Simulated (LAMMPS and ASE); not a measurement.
Interatomic potentials scored against PBE on 6 thermal frames of hot crystalline RuAl (CsCl type), 54 atoms, from CHGNet MD at 2480 K and 0 GPa (a run meant to start from the melt, but the atoms still vibrate about their crystal sites, so these frames don't test the liquid).

Reference: DFT, PBE, plane waves, the unnamed code's default PAW set, run with the unnamed code at one k-point, whose own sampling error enters the misses (most for metals); rms force 1.50 eV/Å, static pressure 1.1 GPa, which carries the basis error of a finite cutoff. Potentials ran in LAMMPS and ASE. The frames were drawn by CHGNet 0.3.0, which favours it. The MPtrj networks were trained on PBE and PBE+U, and their training set holds relaxations of crystals, many of these compositions among them. Potentials trained on another functional, or fitted to measurement, also carry the gap between that and the reference.

- CHGNet r2SCAN: CHGNet transfer-learned on r2SCAN data
- CHGNet 0.3.0: CHGNet 0.3.0, trained on MPtrj (PBE and PBE+U)
- SevenNet-0: SevenNet-0, trained on MPtrj
- SevenNet-l3i5: SevenNet-l3i5, trained on MPtrj

```
potential      force RMSE (eV/Å)  RMSE over rms force  force correlation  relative energy RMSE (meV/atom)  static pressure miss (GPa)
-------------  -----------------  -------------------  -----------------  -------------------------------  --------------------------
SevenNet-l3i5               0.33                 0.22               0.98                              5.7                        -1.7
CHGNet 0.3.0                0.33                 0.22               0.98                              8.2                        -4.2
SevenNet-0                  0.42                 0.28               0.96                               10                        -2.5
CHGNet r2SCAN               0.79                 0.53               0.97                               13                        -8.3
```
